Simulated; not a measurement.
The reference is Se (space group P3_121, No. 152; a = 4.535 Å, c = 5.041 Å; made of chains). Axes: x lies along a and z along c of the hexagonal cell.

Structures relaxed with PBE (PAW; 420 eV plane waves; without spin-orbit coupling).

Base:

Simulated powder pattern, Cu Kα, λ = 1.54184 Å (kinematic, ideal powder, no thermal factors, no anomalous dispersion; the 14 strongest lines at most, above 2 %, up to 2θ = 90°):

```tsv
2θ (°)	I/Imax (%)	hkl
22.64	51	(100)
28.82	100	(101)
39.76	16	(110)
42.62	34	(012)
43.78	28	(111)
49.84	25	(201)
54.43	14	(112)
54.61	6.9	(003)
59.69	14	(022)
59.87	6.8	(013)
62.58	20	(210)
65.56	6.6	(121)
74.96	8.0	(031)
87.73	16	(123)
```

After one change:

Simulated powder pattern, Cu Kα, λ = 1.54184 Å (kinematic, ideal powder, no thermal factors, no anomalous dispersion; the 14 strongest lines at most, above 2 %, up to 2θ = 90°):

| 2θ (°) | I/Imax (%) |
|---|---|
| 22.64 | 54 |
| 28.61 | 100 |
| 39.76 | 15 |
| 42.03 | 34 |
| 43.64 | 29 |
| 49.71 | 25 |
| 53.51 | 7.3 |
| 53.94 | 15 |
| 58.83 | 7.5 |
| 59.23 | 15 |
| 62.58 | 20 |
| 65.45 | 6.6 |
| 74.85 | 8.0 |
| 86.84 | 16 |

Task: Which change produced these results?
(A) uniaxial strain ε_zz = +1.90 %
(B) isotropic strain +4.95 %
(C) isotropic strain +2.86 %
(D) tensor shear ε_xy = −0.41 %

Result: A, uniaxial strain ε_zz = +1.90 %. Its volume per atom is 30.49 Å³ against 29.92 Å³, and its space group is P3_121 (No. 152).

Stability against distortions was not tested. No dispersion term is included, though the crystal is made of layers, chains or molecules, so its spacings can come out too wide.
